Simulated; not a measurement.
Base system: CrAgSe2 (space group R3m, No. 160; ferromagnetic).

```xyz
4
Lattice="1.8406 1.0627 6.8927 -1.8406 1.0627 6.8927 0.0000 -2.1253 6.8927" Properties=species:S:1:pos:R:3 pbc="T T T"
Cr     0.0000     0.0000    20.6700
Ag     0.0000     0.0000    17.5753
Se     0.0000     0.0000    15.0733
Se     0.0000     0.0000     5.4942
```

Cartesian axes are those of the cell as printed.

Level of theory: PBEsol (plane waves to 420 eV, PAW, no spin-orbit coupling).

Now apply this change: every lattice vector is shortened by 1.03 %, atoms relaxed at fixed cell.

Task: Predict the stress tensor and what it implies for the stiffness.

Result: Stress of the strained cell less that of the base (GPa, compression positive):
```
    2.4     0.0     0.0
    0.0     2.4     0.0
    0.0     0.0     3.2
```

Then B = −ΔP/(ΔV/V₀) with ΔV/V₀ = -0.0306 gives secant stiffness values (nonlinear terms included at this strain): B (at held cell shape, above the free-shape value) ≈ 87 GPa.

As a check, the harmonic strain energy −½ V₀ Δσ:ε is 5.2 meV/atom; the computed energy rise is 5.0 meV/atom.

Other magnetic orders, which the real material may have, were not ruled out. Whether these cells are dynamically stable was not tested.

The program is an electronic-structure code.
